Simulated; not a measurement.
Mg on the Si site in 4H silicon carbide, relaxed from 2 sites or starts (the Si(h) site; the Si(k) site); at each charge the lowest end counts.

All values below come from PBE, PAW (plane waves to 420 eV). Details: 96-site cell; 2×2×2 shifted k-points; host gap 2.23 eV; charged states image-corrected; not converged in cell size; flagged in the runs: for some of the defects a doubtful potential alignment, a host whose relaxation on this sampling wasn't shown to rest, a strain field that reaches the edge of the cell.

```json
[
 {"charge": "0", "neighbours at the lowest end (Å)": "C 2.10, C 2.12, C 2.12, C 2.13", "corrected energy + q E_VBM, against the first (eV)": "0.00"},
 {"charge": "−1", "neighbours at the lowest end (Å)": "C 2.08, C 2.09, C 2.12, C 2.12", "corrected energy + q E_VBM, against the first (eV)": "0.30"},
 {"charge": "−2", "neighbours at the lowest end (Å)": "C 2.08, C 2.08, C 2.09, C 2.10", "corrected energy + q E_VBM, against the first (eV)": "1.21"}
]
```

The neutral defect's lowest end is a broken-symmetry state: its site moments cancel, and it lies 0.03 eV below the non-magnetic one. It was reached from a start at 2 μB, so no triplet was obtained to compare, and the (0/−1) level rests on this state.

Charges from +1 to −2 were run. The lines E(q) + q E_F give the stable charge, which changes above the valence-band maximum at (0/−1) at 0.30 eV; (−1/−2) at 0.91 eV.
